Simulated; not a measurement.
The parent structure is Bi$_{2}$Se$_{3}$ in the Bi2Te3 type structure (space group R-3m, No. 166; a = 4.144 Å, c = 28.445 Å (hexagonal axes)). Axes: x lies along a and z along c of the hexagonal cell.

It is then changed as follows: strain tensor (xx, yy, zz, yz, xz, xy) = (−1.04, −2.26, −1.52, −0.09, −0.03, +0.69) %; the atoms relax in the strained cell.

Levels (PAW, earlier PAW set): PBE-D3(BJ) (420 eV, spin-orbit coupling left out); r2SCAN (500 eV, spin-orbit coupling left out).

The geometry is relaxed with PBE-D3(BJ).

| Item | Result |
|---|---|
| PBE-D3(BJ) width of the top valence band | 1.76 eV |
| PBE-D3(BJ) lowest conduction level above the VBM at special points | Γ 0.08 eV; R 0.53 eV; X 0.57 eV; Z 0.70 eV |
| PBE-D3(BJ) gap character | direct at Γ |

Question: What does r2SCAN give at this geometry for the width of the top valence band, lowest conduction level above the VBM at special points and gap character?

Answer: The width of the top valence band increases by 0.04 eV, from 1.76 eV to 1.80 eV; the lowest conduction level above the VBM at special points goes from Γ 0.08 eV; R 0.53 eV; X 0.57 eV; Z 0.70 eV to Γ 0.34 eV; R 0.75 eV; X 0.79 eV; Z 0.94 eV; the gap character stays direct at Γ.

Single points use the geometry relaxed with PBE-D3(BJ). Spin-orbit coupling, missing from the scalar runs, can matter with Bi. Stability against distortions was not tested. The zero or small gap of Bi2Se3 can change with the level of theory. k-point labels follow each cell's own Brillouin zone.
